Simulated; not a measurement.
Data:

Host crystal: rock-salt MgO, with a band gap (PBE, scalar-relativistic without spin-orbit coupling).

End structure of NH2 on the 1x1 (100) surface of rock-salt MgO (cut with top plane Mg + O), one in a 2x2 cell, started at the site 'top Mg':

```xyz
35
Lattice="6.0155 0.0000 0.0000 0.0000 6.0155 0.0000 0.0000 0.0000 25.5000" Properties=species:S:1:pos:R:3 pbc="T T T"
Mg     1.5039     1.5039     9.5840
Mg     1.5039     4.5116     9.5840
Mg     4.5116     1.5039     9.5840
Mg     4.5116     4.5116     9.5840
O      0.0000     0.0000     9.5346
O      0.0000     3.0078     9.5346
O      3.0078     0.0000     9.5346
O      3.0078     3.0078     9.5346
Mg     0.0000     0.0000    11.6812
Mg     0.0000     3.0078    11.6812
Mg     3.0078     0.0000    11.6812
Mg     3.0078     3.0078    11.6812
O      1.5039     1.5039    11.6908
O      1.5039     4.5116    11.6908
O      4.5116     1.5039    11.6908
O      4.5116     4.5116    11.6908
Mg     1.5133     1.4960    13.8195
Mg     1.5133     4.5196    13.8195
Mg     4.5023     1.4960    13.8195
Mg     4.5023     4.5196    13.8195
O      0.0000     0.0000    13.8047
O      0.0000     3.0078    13.8023
O      3.0078     0.0000    13.8189
O      3.0078     3.0078    13.8115
Mg     0.0000     0.0000    15.8864
Mg     0.0000     3.0078    15.9011
Mg     3.0078     0.0000    16.0610
Mg     3.0078     3.0078    15.9148
O      1.4858     1.5193    15.9572
O      1.4858     4.4962    15.9572
O      4.5297     1.5193    15.9572
O      4.5297     4.4962    15.9572
N      3.0078     0.0000    18.2113
H      3.8276     0.0000    18.8321
H      2.1879     0.0000    18.8321
```

Set-up: 35 atoms, 6.4 Å thick at the start under the adsorbate (thin: gaps and levels are the slab's own); mesh 3x3x1; 0.01 eV smearing; dipole correction on; single point; on the structure that PBE left under its start's symmetry; spin-polarised, ending with about 1.0 μB a cell; orders that need a larger cell were not tried, no spin-orbit, no U, no dispersion correction. The program's check for a lower electronic state was not made. It is one chosen start, not shown to be the lowest state of the adsorbate.

A negative adsorption energy means that the adsorbate is more stable on the surface than in its reference.

Problem. What change of the step from the bottom to the top vacuum level, against the clean slab does r2SCAN, at the PBE geometry and the start's symmetry run with an electronic-structure code give?

Solution. -1.57 eV

Problem. Estimate the adsorption energy against NH3(g) − ½ H2(g) at the same level that r2SCAN, at the PBE geometry and the start's symmetry returns for this input.

Solution. 1.98 eV
